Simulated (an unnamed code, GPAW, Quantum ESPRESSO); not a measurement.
**Code comparison for Ti₃Al (P6_3/mmc, 8 atoms in the cell)**

Self-consistent single point.

```
Ti3Al
1.0
    5.66608     0.00000     0.00000
   -2.83304     4.90697     0.00000
    0.00000     0.00000     4.56480
Ti Al
6 2
Cartesian
  2.83304   3.23762   1.14120
  0.00000   1.66935   3.42360
 -1.38734   4.07230   3.42360
  4.22038   0.83468   1.14120
  1.44570   0.83468   1.14120
  1.38734   4.07230   3.42360
  0.00000   3.27132   1.14120
  2.83304   1.63566   3.42360
```

Shared settings, as the unnamed code writes them: kpoints.mp_grid.grid = 3 3 3; scf.occupations.method = fermi_dirac; scf.occupations.width = 0.1 eV. Potentials and cutoffs stand in the table.

```csv
code,model,pressure (GPa),largest force (eV/Å),cutoff
unnamed code,"PBE, PAW files",6.56,0.030,420 eV
Quantum ESPRESSO,"PBE, SSSP 1.1.2 efficiency (PBE) pseudopotentials",6.65,0.028,50 Ry
GPAW,"PBE, GPAW PAW datasets PBE (gpaw-data 1.0.1)",6.92,0.025,850 eV
```

On the unnamed code's run: spin polarisation is off.

The spread over the programs that give each value: pressure within 0.36 GPa.

The unnamed code's pressure is given at a fixed set of plane waves, as the other plane-wave codes print theirs; with its correction for the finite basis it is 6.61 GPa.

On the base mesh (5 5 5) the same programs gave: the unnamed code pressure 6.50 GPa; Quantum ESPRESSO pressure 6.59 GPa; GPAW pressure 6.87 GPa. The forces in the table aren't converged with the 3 3 3 mesh: on the base mesh they point the other way, and the largest is 0.045 eV/Å in the unnamed code, 0.047 eV/Å in Quantum ESPRESSO and 0.050 eV/Å in GPAW.

The starting cell comes from a database of computed structures (which also holds hypothetical and non-ambient phases and stackings), without a prior relaxation at this level. Its lattice was rescaled by a random factor within 2.5 % of one.

Left out of this page: CP2K (on another mesh).

Keys are those of the unnamed code.
